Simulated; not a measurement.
Terminations of the (111) surface of fcc Rh, measured from the surface 'clean 1x1'. Atoms come from or go to: Bi: rhombohedral Bi, Cr: bcc Cr, antiferromagnetic, Ga: alpha gallium, In: tetragonal indium, Ni: fcc Ni, ferromagnetic, Pb: fcc Pb, Pd: fcc Pd, Re: hcp Re, Rh: fcc Rh, Si: silicon, W: bcc W. ΔE is the energy of forming the row's surface from that one (negative: more stable at these reservoirs); the vacuum level's shift is aligned on the shared bottom. No zero-point or thermal terms. These are constructed structures in small cells; real faces may alloy, dewet or reconstruct in larger ones, and not all known structures of the face are among them. Slabs of about 11 Å, Fermi-Dirac smearing of 0.1 eV. Bottom of the slabs: a bare face, its two planes held. Relaxed from the named starts with such symmetry as they have, on meshes of like density; energies extrapolated to zero smearing; spin only where a row says so; no spin-orbit coupling, no U. Brackets mark spin-polarised runs, whose order is one that fits the cell. A dash marks a value that is undefined for that row (no clear gap, or no work function of a gapped slab) or was not read reliably on its mesh.

Level of theory: PBE (plane waves to 420 eV, PAW).

| surface | atoms added per 1x1 | ΔE per 1x1 (eV) | shift of the vacuum level (eV) | work function (eV) |
|---|---|---|---|---|
| a layer of Si in place of the second plane | -1 Rh, +1 Si | -1.59 | -0.71 | 4.38 |
| a pseudomorphic layer of W in the host's stacking | +1 W | 0.42 | 0.30 | 5.46 |
| (√3x√3)R30° surface alloy, In on one Rh site of the top plane | +0.333 In, -0.333 Rh | -0.50 | -0.64 | 4.52 |
| p(2x2) layer of Bi, one a cell, on the site that continues the host's stacking | +0.25 Bi | [?] | -1.15 | 3.99 |
| a pseudomorphic layer of Ni in the other hollow [spin, 1.0 μB a cell] | +1 Ni | 0.16 | -0.31 | 4.84 |
| a pseudomorphic layer of Re in the other hollow | +1 Re | 0.22 | 0.30 | 5.45 |
| p(2x2) layer of Pb, one a cell, on the site that continues the host's stacking | +0.25 Pb | [?] | -1.18 | 3.96 |
| (√3x√3)R30° layer of Ga, one a cell, on the site that continues the host's stacking | +0.333 Ga | [?] | -0.84 | 4.30 |
| a layer of Pd in place of the third plane | +1 Pd, -1 Rh | [?] | 0.07 | 5.17 |
| clean 1x1 | none | 0.00 | 0.00 | 5.14 |
| a layer of Cr in place of the second plane [spin start, all moments fell to zero: non-magnetic] | +1 Cr, -1 Rh | -0.39 | -0.49 | 4.62 |
| a layer of In in place of the third plane | +1 In, -1 Rh | 0.88 | 0.19 | 5.29 |

Q: Fill in the missing entries.

A: 
- p(2x2) layer of Bi, one a cell, on the site that continues the host's stacking, ΔE per 1x1 (eV): -0.40
- p(2x2) layer of Pb, one a cell, on the site that continues the host's stacking, ΔE per 1x1 (eV): -0.32
- (√3x√3)R30° layer of Ga, one a cell, on the site that continues the host's stacking, ΔE per 1x1 (eV): -0.34
- a layer of Pd in place of the third plane, ΔE per 1x1 (eV): 0.17
